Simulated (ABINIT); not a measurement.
Input and output of a self-consistent single point for TaSi2 (P6_222, 9 atoms in the cell) (ABINIT).

Level of theory: LDA (PW92), PAW (JTH v2.0 LDA PAW) (plane waves; ABINIT).

```yaml
crystal:
  lattice:
    - [4.67898, 0.00000, 0.00000]
    - [-2.33949, 4.05212, 0.00000]
    - [0.00000, 0.00000, 6.39881]
  atoms:
    - { symbol: Ta, position: [0.00000, 0.50000, 0.16667] }
    - { symbol: Ta, position: [0.50000, 0.00000, 0.50000] }
    - { symbol: Ta, position: [0.50000, 0.50000, 0.83333] }
    - { symbol: Si, position: [0.84139, 0.68277, 0.50000] }
    - { symbol: Si, position: [0.15862, 0.84139, 0.83333] }
    - { symbol: Si, position: [0.31723, 0.15862, 0.16667] }
    - { symbol: Si, position: [0.15862, 0.31723, 0.50000] }
    - { symbol: Si, position: [0.84139, 0.15862, 0.83333] }
    - { symbol: Si, position: [0.68277, 0.84139, 0.16667] }
```

Reference input (self-consistent single point, DFT, LDA (PW92), plane waves, PAW (JTH v2.0 LDA PAW)): pseudos = [Ta.LDA_PW-JTH.xml, Si.LDA_PW-JTH.xml]; ecut = 40 Ry; pawecutdg = 80 Ry; pawxcdev = 0; ixc = 7; occopt = 7; tsmear = 0.00734986 Ha; ngkpt = 5 5 3; nshiftk = 1; shiftk = 0 0 0; potentials = JTH v2.0 LDA PAW; nband = 41. This run's input differs from it in these lines:

```diff
@@ -22,3 +22,2 @@
          0.6827700000    0.8413850000    0.1666666667
-ecut 40 Ry
 pawecutdg 80 Ry
```

The program printed (abridged):

```
--- !BeginCycle
solver: {iscf: 17, nstep: 100, nline: 4, wfoptalg: 10, }
tolerances: {tolvrs: 1.00E-10, }
...

     iter   Etot(hartree)      deltaE(h)  residm     nres2
 ETOT  1  -200.89504600255    -2.009E+02 3.340E-01 5.478E+00
 ETOT  2  -202.01768497492    -1.123E+00 3.129E-02 1.296E+00
 ETOT  3  -202.01708711793     5.979E-04 6.967E-03 9.707E-02
 ETOT  4  -202.01742245647    -3.353E-04 2.787E-03 6.250E-03
 ETOT  5  -202.01759617332    -1.737E-04 2.200E-03 1.886E-03
   [... 8 lines left out ...]
 ETOT 14  -202.01767792076    -4.866E-09 6.156E-05 5.095E-09
 ETOT 15  -202.01767792274    -1.976E-09 5.824E-05 1.083E-09
 ETOT 16  -202.01767792348    -7.406E-10 4.442E-05 5.881E-10
 ETOT 17  -202.01767792376    -2.805E-10 5.053E-05 7.143E-12
 At SCF step   17       nres2   =  7.14E-12 < tolvrs=  1.00E-10 =>converged.

 Cartesian components of stress tensor (hartree/bohr^3)
  sigma(1 1)= -2.31843430E-04  sigma(3 2)=  0.00000000E+00
  sigma(2 2)= -2.31843428E-04  sigma(3 1)=  0.00000000E+00
  sigma(3 3)= -3.35386688E-04  sigma(2 1)=  1.20964883E-12

 ----iterations are completed or convergence reached----

 reduced coordinates (array xred) for    9 atoms
      -0.000000000000      0.500000000000      0.166666666667
       0.500000000000      0.000000000000      0.500000000000
       0.500000000000      0.500000000000      0.833333333333
       0.841385000000      0.682770000000      0.500000000000
       0.158615000000      0.841385000000      0.833333333333
       0.317230000000      0.158615000000      0.166666666667
   [... lines left out ...]
 Fermi (or HOMO) energy (hartree) =   0.28287   Average Vxc (hartree)=  -0.46224
 Fermi (or HOMO) energy (eV) =   7.69722   Average Vxc (eV)= -12.57817
   [... lines left out ...]
'-kT*entropy'       : -2.46750703761124E-03
total_energy        : -2.02017677103839E+02
total_energy_eV     : -5.49718055817808E+03
...

-Cartesian components of stress tensor (GPa)         [Pressure=  7.8365E+00 GPa]
- sigma(1 1)= -6.82106805E+00  sigma(3 2)=  0.00000000E+00
- sigma(2 2)= -6.82106800E+00  sigma(3 1)=  0.00000000E+00
- sigma(3 3)= -9.86741537E+00  sigma(2 1)=  3.55890913E-08

 Calculation completed.
```

The run converged in 17 iterations. Without the ecut line, ABINIT took a cutoff of 10 Ha from the potential files, half the reference's 40 Ry, and the shifts below come from this smaller plane-wave basis. Against the reference run the free energy rises by 76.0 meV/atom, the pressure goes from 9.22 to 7.84 GPa and the largest force hardly changes (0.076 to 0.075 eV/Å).

The starting cell comes from a database of computed structures (which also holds hypothetical and non-ambient phases and stackings), without a prior relaxation at this level. Its lattice was rescaled by a random factor within 2.5 % of one. Spin polarisation is off.

Cost on one core of a shared machine: roughly 30 s.
